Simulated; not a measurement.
**Response to strain in Bi2Te3**

The reference is Bi$_{2}$Te$_{3}$ in the Bi2Te3 type structure (space group R-3m, No. 166; a = 4.395 Å, c = 31.384 Å (hexagonal axes)). Axes: x lies along a and z along c of the hexagonal cell.

Strains are applied to the cell and any free atomic positions relax; under biaxial strain the out-of-plane vector relaxes too.

Method: DFT with r2SCAN+rVV10, PAW potentials and a 500 eV plane-wave cutoff, without spin-orbit coupling.

Candidates:
(a) tensor shear ε_xz = +3.67 %
(b) tensor shear ε_xy = −0.85 %
(c) isotropic strain +3.56 %
(d) biaxial strain −1.69 %, plane normal [001], relaxed out of plane

For the base:

| Item | Value |
|---|---|
| Band gap | 0.68 eV |

Task: Order them by band gap, highest first.

Result: (d) biaxial strain −1.69 %, plane normal [001], relaxed out of plane (0.84 eV), (c) isotropic strain +3.56 % (0.72 eV), (b) tensor shear ε_xy = −0.85 % (0.65 eV), (a) tensor shear ε_xz = +3.67 % (0.61 eV)

Spin-orbit coupling, missing from these runs, inverts the band edges at Γ in Bi2Te3 and makes the real gap much smaller, so these gaps and their order hold only for the scalar-relativistic bands. Whether these cells are dynamically stable was not tested.
